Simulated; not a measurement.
```xyz
45
Lattice="5.0206 0.0009 0.0767 -2.5101 4.3474 -0.1206 2.1115 0.1549 26.0394" Properties=species:S:1:pos:R:3 pbc="T T T"
Si     4.9101     2.5500     0.4390
Si     1.8989     2.7360     4.1017
Si     0.2949     4.5936     2.2743
O      1.5200     4.0549     3.2097
O      3.3279     0.9301     0.9592
O      1.9783     1.3860     3.1892
O     -0.5745     3.2738     1.8180
Si     4.3569     2.6737     6.0000
Si     1.7924     2.9399     9.6269
Si     0.3804     4.9795     7.7312
O      0.7965     2.4365     5.2592
O      1.3197     4.3016     8.8757
O      3.8613     1.3110     6.7344
O      3.3162     3.0751     4.8170
O      1.9133     1.7398     8.5335
O     -0.5759     3.8709     7.0220
Si     4.2980     2.8801    11.5263
Si     2.1720     3.0684    15.2016
Si     0.1286     5.3701    13.1828
O      0.7161     2.5406    10.7784
O      0.6066     4.6856    14.6341
O      3.8925     1.5616    12.4072
O      3.2316     3.1772    10.3351
O      1.7551     2.3425    13.7324
O      4.3479     4.2311    12.4397
Ta     1.6315     2.8206    17.7554
Ta     1.6357    -0.1414    16.3954
Ta     4.1594     1.3259    16.4096
N      3.1502     0.2267    17.8892
N      3.6460     2.8197    17.8604
N      0.6298     1.0731    17.8045
Ta     1.5948     2.8859    20.7943
Ta     1.6203    -0.0372    19.3473
Ta     4.1296     1.4119    19.3646
N      3.1068     0.2716    20.8675
N      3.5933     2.8862    20.8248
N      0.5965     1.1525    20.8111
Ta     1.5389     2.9514    23.8331
Ta     1.5736     0.0125    22.3445
Ta     4.0849     1.4616    22.3620
N      3.0481     0.3510    23.8739
N      3.5555     2.9528    23.7896
N      0.5491     1.1974    23.7894
Ta     1.5127     0.0987    25.2993
Ta     4.0101     1.5655    25.3131
```

The first 25 atoms are the substrate (SiO2-q), the rest the film (TaN-e).

Method: PBE (plane waves to 420 eV, PAW). Spin–orbit coupling is left out; the runs are not spin-polarised; PBE gaps are too small against experiment. Its k-point mesh 6×6×1, Fermi–Dirac width 0.05 eV.

Q: Describe the bonding at the interfaces and give the barriers.

A: A periodic stack without vacuum, epsilon TaN (0 0 1) on alpha quartz (0 0 1) (film strained to the substrate, started from cuts of the bulks and a machine-learned relaxation; slabs Si9O16 and Ta11N9, which can lie off the formulas): substrate slab Si9O16, film Ta11N9, surface cells [[1, 0], [0, 1]] and [[-1, -1], [1, 0]], film strained by -3.9 and -3.9 %, outermost planes Si/Si and Ta/Ta as cut, which need not be the usual terminations and can put a slab off its formula.
The interface area is 21.8 Å², the period is 26.00 Å and the heights between the nearest atoms of the two slabs at the two interfaces comes out as 1.14 and 1.14 Å. The Si–Ta contacts across the interfaces within 1.22 times the sum of covalent radii comes out as 10, mean 2.88 Å and the O–Ta contacts across the interfaces within 1.22 times the sum of covalent radii is 4, mean 2.23 Å. The hole barrier (PBE) comes out as 3.85 eV and the electron barrier (PBE) is 1.83 eV.
